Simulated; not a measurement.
The parent structure is KZnF$_{3}$ in the cubic perovskite structure (space group Pm-3m, No. 221; a = 4.1275 Å). Axes: x, y, z lie along the cube axes.

Level of theory: PBE, spin-orbit coupling left out.

It is then changed as follows: the cell is stretched by 2.40 % along z with no lateral relaxation; the atoms relax in the strained cell.

### Question
Predict the stress tensor and what it implies for the stiffness.

### Answer
Stress of the strained cell less that of the base (GPa, compression positive):
```
  -1.06    0.00    0.00
   0.00   -1.06    0.00
   0.00    0.00   -2.43
```

Then −Δσ_ii/ε with ε = 0.0240 gives secant stiffness values (nonlinear terms included at this strain): C33 ≈ 101 GPa, C13 ≈ 44 GPa and C23 ≈ 44 GPa.

Whether these cells are dynamically stable was not tested. Many cubic perovskites are stable only at high temperature; tilts and polar distortions were not tested.
